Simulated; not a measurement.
# Response to strain in NiMoP

The reference is NiMoP (space group P-62m, No. 189; non-magnetic).

```yaml
crystal:
  lattice:
    - [5.79417, 0.00000, 0.00000]
    - [-2.89709, 5.01790, 0.00000]
    - [0.00000, 0.00000, 3.70808]
  atoms:
    - { symbol: Ni, position: [0.74966, 0.74966, 0.00000] }
    - { symbol: Ni, position: [0.00000, 0.25034, 0.00000] }
    - { symbol: Ni, position: [0.25034, 0.00000, 0.00000] }
    - { symbol: Mo, position: [0.00000, 0.58530, 0.50000] }
    - { symbol: Mo, position: [0.58530, 0.00000, 0.50000] }
    - { symbol: Mo, position: [0.41470, 0.41470, 0.50000] }
    - { symbol: P, position: [0.00000, 0.00000, 0.50000] }
    - { symbol: P, position: [0.66667, 0.33333, 0.00000] }
    - { symbol: P, position: [0.33333, 0.66667, 0.00000] }
```

Cartesian axes are those of the cell as printed.

Strains are applied to the cell and any free atomic positions relax; under biaxial strain the out-of-plane vector relaxes too.

Computed with an electronic-structure code, PBEsol, PAW, cutoff 420 eV, without spin-orbit coupling.

Notes on the quantities. pressure: mean of the normal stresses, compression positive.

```csv
variant,pressure,shortest interatomic distance,space group
base,0.0 GPa,2.211 Å,P-62m (No. 189)
"biaxial strain +0.30 %, plane normal [001], relaxed out of plane",-0.7 GPa,2.218 Å,P-62m (No. 189)
"biaxial strain +1.29 %, plane normal [001], relaxed out of plane",-2.9 GPa,2.240 Å,P-62m (No. 189)
isotropic strain −3.34 %,34.3 GPa,2.148 Å,P-62m (No. 189)
uniaxial strain ε_yy = +3.63 %,-8.6 GPa,2.215 Å,Amm2 (No. 38)
```

Without a gap, meshes like the base's 9×9×13 leave anisotropic stresses uncertain by several tenths of a GPa, and small strain energies with them. No phonon test of stability was made. Seeded moments were not kept for the base. All final runs are without spin polarisation. An odd electron count without spin: NiMoP.
